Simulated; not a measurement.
## (Ti,Si)O2: TiO$_{4}$Si

A hypothetical 48-atom cell of (Ti,Si)O2 started in the anatase structure, which puts Si in sixfold coordination (at ambient pressure silica prefers fourfold), site fractions Ti 0.500, Si 0.500, short-range order 0.00 in the first shell of the mixed sites (0 is random, a negative value favours unlike neighbours), space group P1 at the end.

Method: PBE (plane waves to 420 eV, PAW). No spin–orbit coupling; the runs are not spin-polarised; PBE gaps are too small against experiment. Its k-point mesh 3×3×3, Fermi–Dirac width 0.01 eV.

| Item | Result |
|---|---|
| volume per atom | 10.25 Å³ |
| O–Ti bonds | 1.950 Å on average, from 1.860 to 2.037 (48) |
| O–Si bonds | 1.815 Å on average, from 1.734 to 1.950 (48) |
| coordination after relaxation | six O neighbours per Ti and per Si on average, as in anatase |
| PBE gap over the mesh and listed points off it | 2.54 eV |

```xyz
48
Lattice="-1.8387 -5.4733 4.5732 5.4881 1.8356 4.5755 -5.5168 5.5047 4.6103" Properties=species:S:1:pos:R:3 pbc="T T T"
Ti    -1.8144    -1.8304     4.5049
Si    -0.0906    -0.0489     0.0064
Si     1.8511    -1.8201     4.5982
Ti    -3.7831     0.0514     9.1668
Si    -1.8321     1.8671     4.6632
Ti     0.0220    -0.0011     9.1070
Si     1.8365     1.7959     4.6042
Si     0.0287     3.7438     9.2602
Ti    -1.7781     0.0212     6.8368
Ti     0.0162     1.7712     2.3276
Si     1.8861    -0.0372     6.7432
Si     1.7927    -3.5846     6.9199
Ti    -1.8759     3.7558     6.9660
Ti    -5.5954     0.0472     6.8689
Ti     1.8233     3.6115     6.9481
Si    -0.0390    -1.8277     2.2374
O     -1.8116     0.0928     8.7671
O      0.0541     1.8039     4.3156
O      1.8567     0.0266     8.4961
O      3.6272     1.7997     4.2179
O     -1.8922     3.6747     8.9306
O     -5.6716     0.0241     8.8734
O     -3.6507     1.8837     4.3778
O      0.0154    -1.8290     4.0528
O     -1.9001    -1.8488     6.4346
O     -0.0204    -0.1109     1.8317
O      1.7953    -1.7883     6.4622
O     -1.8742     5.6230     6.5961
O     -1.8024     1.8841     6.3964
O      0.0053     0.0077    11.0388
O      1.8717     1.7247     6.3845
O     -5.4989     1.9599     6.4549
O      0.0021     3.7152     7.5191
O      0.0671    -0.0091     7.0705
O     -1.8287     1.8427     2.9160
O      3.6893    -0.0274     7.0645
O     -2.0001     1.8797    11.9446
O     -3.7149     3.6628     7.3845
O     -3.7478     0.0893     7.2717
O      0.0491    -3.6359     7.3690
O     -1.8540     0.0907     4.8602
O     -1.9045    -3.7730     4.9157
O      1.8247    -0.0525     4.9480
O     -3.7546     1.9675     9.6954
O     -1.7937     3.6649     4.9330
O     -0.0074     1.9750     9.5083
O      0.0161    -1.9074     9.4971
O     -0.0278     5.5111     9.5601
```
